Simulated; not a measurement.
Faces of rock-salt ZrC in 1x1 cells, as slabs relaxed from ideal cuts; for each face the lowest of the symmetric, stoichiometric cuts and spin starts that were computed. The slabs keep the symmetry of their cuts; real faces may buckle, or reconstruct in larger cells. No spin-orbit coupling, no Hubbard U.

Calculation: PBE (plane waves to 420 eV, PAW).

```csv
face,cell area (Å²),outermost plane spacing of the ideal cut (Å),γ unrelaxed (J/m²),γ relaxed (J/m²),"work function, top face (eV)"
(100),11.09,2.35,1.68,?,?
(110),15.68,1.66,3.49,?,?
(210),24.79,1.05,2.85,2.42,3.58
(211),27.16,0.96,4.18,3.59,3.62
(221),33.26,0.78,4.49,3.73,3.86
```

Question: What belongs in the gaps?

Answer: 
- (100), γ relaxed (J/m²): 1.59
- (100), work function, top face (eV): 4.04
- (110), γ relaxed (J/m²): 3.23
- (110), work function, top face (eV): 3.43
